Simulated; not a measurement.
Start of a relaxation of GaN-ML on WS2 (WS2 trigonal-prismatic (1H); with S of the lower layer towards Ga/N of the upper; GaN-ML a predicted or substrate-bound sheet, here free; layers strained to one cell):

```xyz
5
Lattice="3.1594 0.0000 0.0000 -1.5797 2.7361 0.0000 0.0000 0.0000 24.4900" Properties=species:S:1:pos:R:3 pbc="T T T"
S      1.5797     0.9120     9.0000
W      0.0000     1.8241    10.5700
S      1.5797     0.9120    12.1400
Ga     0.0000     0.0000    15.4900
N      0.0000     1.8241    15.4900
```

Computed with PBE (plane waves to 420 eV, PAW). No spin–orbit coupling. Its k-point mesh 12×12×1, Fermi–Dirac width 0.01 eV. A dipole correction is on.

Without a dispersion term the force test is met over a range of spacings. Held fixed: the whole cell; free forces relaxed under 0.012 eV/Å.

Question: What does it relax into, and how much energy is released?

Answer: The energy falls by 0.018 eV, and the end has space group P3m1, which the start had and the run cannot lower; the largest move of an atom within the cell is 0.387 Å (N5).

```xyz
5
Lattice="3.1594 0.0000 0.0000 -1.5797 2.7361 0.0000 0.0000 0.0000 24.4900" Properties=species:S:1:pos:R:3 pbc="T T T"
S      1.5797     0.9120     8.7323
W      0.0000     1.8241    10.3136
S      1.5797     0.9120    11.8950
Ga     0.0000     0.0000    15.8725
N      0.0000     1.8241    15.8766
```
